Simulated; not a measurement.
## Cu3N: energy against strain

Cu3N (anti-ReO3 type, Pm-3m, 14.011 Å³/atom and stress up to 0.01 GPa in the relaxed cell) under an equal strain ε in the (111) plane with the normal axis free, as in a coherent film. PBE in a plane-wave DFT program (PAW, default set), 420 eV, 9×9×9 Γ-centred mesh, Fermi-Dirac smearing 0.05 eV; ions are relaxed, or left where forces stay under 0.02 eV/Å, within the symmetry of each cell.

Here s stands for strain and y for E less E0.

| strain (%) | E less E0 (meV/atom) |
|---|---|
| -2.50 | ? |
| -1.00 | 0.83 |
| -0.50 | 0.20 |
| 0.00 | 0.00 |
| 0.50 | 0.20 |
| 1.00 | 0.79 |

Q: Using a parabola, estimate the missing y at s = -2.50 from the other rows, showing the fit.

A: Least squares gives y = -0.002 - 0.0160·s + 0.8114·s². Residuals (row less fit): 0.005, -0.009, 0.002, 0.007, -0.003; standard error 0.009 (degrees of freedom: 2). The quadratic coefficient over the volume, 0.8114 meV × 10⁴ × 0.1602 / 14.011 Å³, is the biaxial elastic modulus of this plane = 93 ± 1 GPa (± standard error of the fit, which holds the terms cut off). At the withheld row, y = -0.002 - 0.0160 × (-2.5) + 0.8114 × (-2.5)² = 5.109 meV/atom. The calculation gives 5.43 meV/atom, 0.321 meV/atom above the prediction (5.9 % of the range of y in the table). The row lies outside the fitted rows, so this is an extrapolation. From the scatter of the fitted rows alone, a prediction at this place has a standard error of 0.059 meV/atom, so the miss is 5.4 times that.

A polynomial of degree 3 through the 10 other runs of the series gives 5.41 there, so most of the miss is curvature that the fit leaves out. The start is a measured cell from the literature; how it stands against other phases or cation orders wasn't checked. Rows are the converged runs of the series near zero and its far end; series whose fitted rows scatter by over a few per cent of the range, as at a crossing or softening among them, aren't shown in this form, nor equations of state whose B0' disagrees with the runs' pressures. Most that stay on the fit to the last digits aren't either.
